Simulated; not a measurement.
A structure of ZrS2 on SnS2 (SnS2 octahedral (1T); ZrS2 octahedral (1T); with S of the lower layer towards S of the upper; layers strained to one cell) off equilibrium:

```yaml
crystal:
  lattice:
    - [3.66429, 0.00000, 0.00000]
    - [-1.83214, 3.17337, 0.00000]
    - [0.00000, 0.00000, 26.96000]
  atoms:
    - { symbol: S, position: [0.66667, 0.33333, 0.33383] }
    - { symbol: Sn, position: [0.00000, 0.00000, 0.38872] }
    - { symbol: S, position: [0.33333, 0.66667, 0.44362] }
    - { symbol: S, position: [0.33333, 0.66667, 0.55861] }
    - { symbol: Zr, position: [0.66667, 0.33333, 0.61239] }
    - { symbol: S, position: [0.00000, 0.00000, 0.66617] }
```

Level of theory: PBE (plane waves to 420 eV, PAW). Scalar-relativistic, without spin–orbit coupling. Its k-point mesh 9×9×1, Fermi–Dirac width 0.01 eV. A dipole correction is on.

What forces act on the atoms (eV/Å, in the order given)?


```tsv
atom	Fx	Fy	Fz
S1	0.000	0.000	-0.146
Sn2	0.000	0.000	-0.114
S3	0.000	0.000	-0.169
S4	0.000	0.000	0.282
Zr5	0.000	0.000	0.064
S6	0.000	0.000	0.084
```
